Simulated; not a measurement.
**Ag on the 1x1 (101) surface of tetragonal HfO2 (a metastable polymorph) (cut with top plane O), one in a 2x1 cell, started at the site 'hollow Hf'**

Host crystal: tetragonal HfO2, with a band gap (PBE, scalar-relativistic without spin-orbit coupling).

Method: PBE (plane waves to 420 eV, PAW).

Model: 37-atom slab, 7.6 Å thick at the start under the adsorbate (thin: gaps and levels are the slab's own), 3x3x1 mesh, Fermi-Dirac 0.01 eV, dipole correction, 16 atoms held, the rest relaxed; no symmetry held; spin-polarised, ending with about 1.0 μB a cell; orders that need a larger cell were not tried, no spin-orbit, no U, no dispersion correction. At the end its nearest host atom is an O, with an Hf farther off. In PBE this state lies 0.28 eV over the lowest of the starts that converged ('bridge O-O (span 4.0 Å)').

- adsorption energy against an atom of fcc Ag: 2.29 eV
- change of the step from the bottom to the top vacuum level, against the clean slab: 0.21 eV
- energy released by relaxation: 0.060 eV
- height of the binding atom over the mean of the host atoms within 0.3 Å of the top one: 4.439 bohr
- magnetic moment of the cell: 1.00 μB
- nearest host atoms of the binding atom: O at 2.53 Å, Hf at 3.09 Å, O at 3.46 Å
- largest move of a host atom: 0.08 Å
- note: in the relaxation the adsorbate left its starting site by 0.9 Å

A negative adsorption energy means that the adsorbate is more stable on the surface than in its reference.
